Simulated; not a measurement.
wurtzite AlN, (0001) cell, strained to SiC (held in plane at the lattice of SiC): strain -1.22 and -1.22 % in plane, +0.65 % along the normal after relaxing.

```xyz
4
Lattice="3.0919 0.0000 0.0000 -1.5460 2.6777 0.0000 0.0000 0.0000 5.0512" Properties=species:S:1:pos:R:3 pbc="T T T"
Al     0.0000     1.7851    -0.0057
N      0.0000     1.7851     1.9049
Al     1.5460     0.8926     2.5199
N      1.5460     0.8926     4.4305
```

Values marked by level come from PBE (plane waves to 420 eV, PAW); r2SCAN (plane waves to 500 eV, PAW); PBE with spin-orbit coupling (plane waves to 420 eV, PAW); HSE06 (plane waves to 420 eV, PAW); HSE06 with spin-orbit coupling (plane waves to 420 eV, PAW). Geometries and values that name no level are of the first. Values not marked SOC have no spin–orbit coupling; PBE gaps are too small against experiment. Its k-point mesh 12×12×6, Fermi–Dirac width 0.01 eV. HSE06 ran on meshes of its own (9×9×4, 6×6×4); its edges and gaps are taken over the mesh and over extra points off it, mostly where PBE has its edges.

All levels ran on one geometry.

```csv
level,mesh,gap (eV),valence edge over the mean potential (eV),conduction edge (eV)
PBE,12×12×6,4.28,3.66,7.94
r2SCAN,12×12×6,4.93,3.40,8.33
HSE06,9×9×4,5.64,2.73,8.38
PBE+SOC,12×12×6,4.28,3.66,7.94
HSE06+SOC,6×6×4,5.64,2.74,8.38
```
